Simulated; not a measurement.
Input and output of a dielectric-response calculation for SrGaSnH (P3m1, 4 atoms in the cell).

Method of the run: LDA (PW92), default PAW files made with PBE (plane waves).

```
CELL_PARAMETERS angstrom
      4.47396     0.00000     0.00000
     -2.23698     3.87456     0.00000
      0.00000     0.00000     5.15002
ATOMIC_POSITIONS crystal
  Sr 0.00000 0.00000 0.99846
  Ga 0.66667 0.33333 0.60088
  Sn 0.33333 0.66667 0.45056
  H  0.66667 0.33333 0.93940
```

Reference input (self-consistent single point, DFT, LDA (PW92), plane waves, default PAW files made with PBE): basis.ecutwfc = 30.9 Ry; kpoints.mp_grid.grid = 7 7 5; hamiltonian.xc = lda; hamiltonian.pseudopotentials = {kind: paw} (the program's default PAW files); scf.occupations.method = fermi_dirac; scf.occupations.width = 0.0015 Ry. This run's input differs from it in these lines:

Input:
```diff
@@ -11,3 +11,3 @@
 basis:
-  ecutwfc: 30.9 Ry
+  ecutwfc: 40.1 Ry
 kpoints:
@@ -18,7 +18,4 @@
 scf:
-  occupations: { method: fermi_dirac, width: 0.0015 Ry }
-output:
-  forces: true
-  eigenvalues: true
-  stress: true
+  occupations: { method: fixed }
+dielectric: {}
```

The program printed (abridged):

```
SCF iter   1: F=—  HF=-13048.507523 eV  |F-HF|=—  |Δ(HF+E_count)|=         —  Δρ=7.34e-3  dr2=3.36e-2  ethr=1.77e-3  ⟨swp⟩=5.9  Hψ=7359  notcnv=0  defer=126
all-band conjugate gradients solve this SCF's bands
preconditioner: auto → Resta (q_TF=auto, 2.366 Å⁻¹)
SCF iter   2: F=—  HF=-13048.497854 eV  |F-HF|=—  |Δ(HF+E_count)|=   9.67e-3  Δρ=3.28e-3  dr2=6.34e-3  ethr=8.84e-5  ⟨swp⟩=2.1  Hψ=2726  notcnv=0  defer=141
   [... lines left out ...]
SCF iter   7: F=—  HF=-13048.496169 eV  |F-HF|=—  |Δ(HF+E_count)|=   1.56e-8  Δρ=6.79e-6  dr2=4.90e-8  ethr=1.23e-9  ⟨swp⟩=2.0  Hψ=2374  notcnv=0  defer=30
SCF iter   8: F=—  HF=-13048.496169 eV  |F-HF|=—  |Δ(HF+E_count)|=   5.28e-9  Δρ=1.27e-6  dr2=2.05e-9  ethr=1.29e-10  ⟨swp⟩=2.8  Hψ=2994  notcnv=0  defer=30
SCF iter   9: F=—  HF=-13048.496169 eV  |F-HF|=—  |Δ(HF+E_count)|=  2.87e-10  Δρ=2.65e-7  dr2=1.32e-10  ethr=5.40e-12  ⟨swp⟩=2.3  Hψ=2868  notcnv=0  defer=30
SCF iter  10: F=-13048.496169 eV  HF=-13048.496169 eV  |F-HF|=0.00e0  |Δ(HF+E_count)|=  3.82e-11  Δρ=4.87e-8  dr2=2.50e-12  ethr=1.00e-12  ⟨swp⟩=7.0  Hψ=6776  notcnv=0
SCF 1 converged in 10 iterations: F = -13048.496169 eV  dr2 = 2.50e-12
DFPT response loops at Γ: preconditioner auto → Resta (q_TF=auto, 2.366 Å⁻¹)  ε∞=11.3 (no band partly filled) …
── the response to a field inside a basis, on 12×12×12 k-points: an SCF that follows is theirs, and a resumed run solves both again ──
Crystal: 4 atoms, lattice volume = 89.274 Å³
Bands: 20, of which v1, the nominal top of the filled ones, is band 19 counted from 1 (18 counted from 0)
k-points: 468
Initial density: handed on by an earlier stage of this run
Initial wavefunctions: pseudopotential atomic-orbital guess (no wavefunctions were taken with the density)
Eigensolver: Dense (468 Hₖ)
   [... lines left out ...]
Free energy (F): -13048.496169 eV
Fermi energy:    8.156947 eV
   [... lines left out ...]
         0.00000   -0.00000   -1.30162
    site 3:
        -1.46689   -0.00000   -0.00000
        -0.00000   -1.46689   -0.00000
        -0.00000   -0.00000   -1.73283
  Z* charge neutrality: 5.336e-3 e pre-enforcement
  solved inside a basis spanned on kpoints, on 12×12×12 k-points transformed towards the longest dipole …
```

The first SCF converged in 10 iterations; with the second one, on the 12×12×12 k-points of the field response, the run took 15 in all.

Summary of the result:
```
Quantity                                                                                                               Result
----------------------------------------------------------------------------------------  -----------------------------------
Free energy E − TS (on the zero of these files)                                                                -13048.4962 eV
Top of the valence band (on the code's own zero)                                                                      8.16 eV
Gap on the k-point mesh                                                                                               0.47 eV
ε∞ at this k-point mesh, which may be far from converged in small-gap cells (xx, yy, zz)                     22.2, 22.2, 12.5
Born charges at this mesh (mean of the diagonal, e)                                       Sr 2.32, Ga 0.92, Sn -1.68, H -1.56
```

The starting cell comes from a database of computed structures (which also holds hypothetical and non-ambient phases and stackings), without a prior relaxation at this level. Its lattice was rescaled by up to half a per cent.

Cost on one core of a shared machine: roughly 20 min.
